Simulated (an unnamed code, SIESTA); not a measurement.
A SIESTA input for a self-consistent single point of MnFeSi4 (P4/mmm, 6 atoms in the cell) (DFT, GGA PBEsol, numerical atomic orbitals DZP, PseudoDojo PBEsol standard norm-conserving potentials (rewritten from UPF to PSML)):

```
# files in the folder: Mn.psml Fe.psml Si.psml (PseudoDojo PBEsol standard)
SystemName  MnFeSi4
SystemLabel MnFeSi4

NumberOfAtoms                6
NumberOfSpecies              3
%block ChemicalSpeciesLabel
  1 25 Mn
  2 26 Fe
  3 14 Si
%endblock ChemicalSpeciesLabel
LatticeConstant              1.0 Ang
%block LatticeVectors
     2.729470000    0.000000000    0.000000000
     0.000000000    2.729470000    0.000000000
     0.000000000    0.000000000   10.285490000
%endblock LatticeVectors
AtomicCoordinatesFormat      ScaledCartesian
%block AtomicCoordinatesAndAtomicSpecies
     0.000000000    0.000000000    5.142745000  1
     0.000000000    0.000000000    0.000000000  2
     1.364735000    1.364735000    3.749369670  3
     1.364735000    1.364735000    6.536120330  3
     1.364735000    1.364735000    8.890160427  3
     1.364735000    1.364735000    1.395329573  3
%endblock AtomicCoordinatesAndAtomicSpecies

XC.functional                GGA
XC.authors                   PBEsol
PAO.BasisSize                DZP
PAO.EnergyShift              0.01 Ry
MeshCutoff                   350 Ry
%block kgrid.MonkhorstPack
    7   0   0  0.0
    0   7   0  0.0
    0   0   2  0.0
%endblock kgrid.MonkhorstPack
OccupationFunction           FD
ElectronicTemperature        0.1 eV
Spin                         polarized
%block DM.InitSpin
  1 +4.00
  2 +0.00
  3 +0.00
  4 +0.00
  5 +0.00
  6 +0.00
%endblock DM.InitSpin

MaxSCFIterations             150
SCF.Mixer.Method             Broyden
SCF.Mixer.Weight             0.1
SCF.Mixer.History            8
SCF.DM.Tolerance             1.0E-05
Diag.ParallelOverK           true
WriteForces                  true
Charge.Mulliken              end
```

Translate this input to the unnamed code.

This is the input that was run; spellings and numerical settings could be chosen otherwise.

Unnamed-code input:
```yaml
crystal:
  lattice:
    - [2.729470, 0.000000, 0.000000]
    - [0.000000, 2.729470, 0.000000]
    - [0.000000, 0.000000, 10.285490]
  atoms:
    - { symbol: Mn, position_ang: [0.000000, 0.000000, 5.142745], spin: 4.0 }
    - { symbol: Fe, position_ang: [0.000000, 0.000000, 0.000000] }
    - { symbol: Si, position_ang: [1.364735, 1.364735, 3.749370] }
    - { symbol: Si, position_ang: [1.364735, 1.364735, 6.536120] }
    - { symbol: Si, position_ang: [1.364735, 1.364735, 8.890160] }
    - { symbol: Si, position_ang: [1.364735, 1.364735, 1.395330] }
kpoints:
  mp_grid: { grid: [7, 7, 2] }
hamiltonian:
  xc: pbesol
  pseudopotentials: { paw: { folder: ./paw }, kind: paw }
magnetization:
  spin_polarized: true
scf:
  occupations: { method: fermi_dirac, width: 0.0073 Ry }
output:
  forces: true
  eigenvalues: true
  stress: true
```

Basis settings and potentials, where a program has them, do not carry over. This input uses DFT, PBEsol, plane waves, PAW files made with PBE. The width in Ry is rounded to four decimals.

The starting cell comes from a database of computed structures (which also holds hypothetical and non-ambient phases and stackings), without a prior relaxation at this level.
